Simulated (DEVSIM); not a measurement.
Structure: Al/Ta2O5/n-Ge capacitor, at 300 K.

| layer (left to right) | material | thickness (nm) | Nd (cm⁻³) |
|---|---|---|---|
| 1 | Ta2O5 | 13.0 | - |
| 2 | Ge | 2700 | 5e16 |

Metal gate on the left, work function 4.1 eV. Fixed charge at the semiconductor interface -2.6e10 cm⁻² (in units of +e); interface traps 5.3e10 cm⁻² eV⁻¹, uniform in energy, neutral level at 0.3 of the gap above the valence band.

Constants are typed, rounded textbook-type inputs, not results; the design itself was drawn at random and stands for no fabricated device. Values at 300 K.

```csv
parameter,Ta2O5,Ge
gap (eV),4.4,0.664
affinity (eV),3.3,4
permittivity,24,16
Nc (cm⁻³),-,1.04e19
Nv (cm⁻³),-,6e18
```

Simulated with DEVSIM: 1D Poisson equation in equilibrium, Boltzmann statistics, complete ionisation; no quantum confinement or tunnelling. Metal contacts follow the ideal Schottky-Mott rule: no Fermi-level pinning, no interface dipoles.

Problem. Tabulate band edges, carrier densities and field at -0.35 V on the gate.

Solution. Energies count from the Fermi level of the right contact; mesh points crowd at the junctions.

```
x (μm)    Ec (eV)  Ev (eV)  n (cm⁻³)  p (cm⁻³)  field (V/cm)
--------  -------  -------  --------  --------  ------------
0.000       1.150   -3.250     < 1e2     < 1e2        -33000
0.001345    1.146   -3.254     < 1e2     < 1e2        -33000
0.003814    1.137   -3.263     < 1e2     < 1e2        -33000
0.008250    1.123   -3.277     < 1e2     < 1e2        -33000
0.01181     1.111   -3.289     < 1e2     < 1e2        -33000
0.01308     0.407   -0.257    1.5e12    2.9e14        -52000
0.01455     0.399   -0.265    2.0e12    2.1e14        -52000
0.01984     0.373   -0.291    5.7e12    7.7e13        -49000
0.02928     0.329   -0.335    3.0e13    1.4e13        -43000
0.05117     0.248   -0.416    7.1e14    6.2e11        -31000
0.09756     0.160   -0.504    2.1e16    2.0e10         -9000
0.2652      0.138   -0.526    5.0e16     8.7e9           ≈ 0
0.5641      0.138   -0.526    5.0e16     8.7e9           ≈ 0
1.257       0.138   -0.526    5.0e16     8.7e9           ≈ 0
2.191       0.138   -0.526    5.0e16     8.7e9           ≈ 0
2.482       0.138   -0.526    5.0e16     8.7e9           ≈ 0
2.608       0.138   -0.526    5.0e16     8.7e9           ≈ 0
2.667       0.138   -0.526    5.0e16     8.7e9           ≈ 0
2.698       0.138   -0.526    5.0e16     8.7e9           ≈ 0
2.707       0.138   -0.526    5.0e16     8.7e9           ≈ 0
2.711       0.138   -0.526    5.0e16     8.7e9           ≈ 0
2.713       0.138   -0.526    5.0e16     8.7e9           ≈ 0
```
